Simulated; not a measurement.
Pressure series in R-3m Co7W6 (μ phase)

The reference is Co7W6 (space group R-3m, No. 166; a = 4.750 Å, c = 25.578 Å (hexagonal axes); run as a weak ferromagnet; the μ phase of the Co–W system).

Cell and atoms are relaxed at each pressure.

Method: PBE, PAW, 420 eV (spin-orbit coupling left out).

```csv
pressure (GPa),volume per atom (Å³/atom)
0,12.814
0.3,12.801
0.7,12.783
1.5,12.749
3,?
5,12.602
```

Fit the third-order Birch–Murnaghan form P(V) = (3B₀/2)[(V₀/V)^(7/3) − (V₀/V)^(5/3)]·[1 + (3/4)(B₀′ − 4)((V₀/V)^(2/3) − 1)] (squares taken in P) to the rows shown and predict the withheld row.

Least squares on the printed values gives V₀ = 12.814 Å³/atom, B₀ = 292 GPa, B₀′ = 3.2; this predicts 12.685 Å³/atom, and the run gives 12.685 Å³/atom, in agreement. So short a pressure range fixes B₀′ only loosely.

Other magnetic orders, which the real material may have, were not ruled out. Load acts through the strain it causes; cell and atoms are relaxed under it. Stability against distortions was not tested. No other phases were tried under pressure. Seeded moments were not kept for the base.
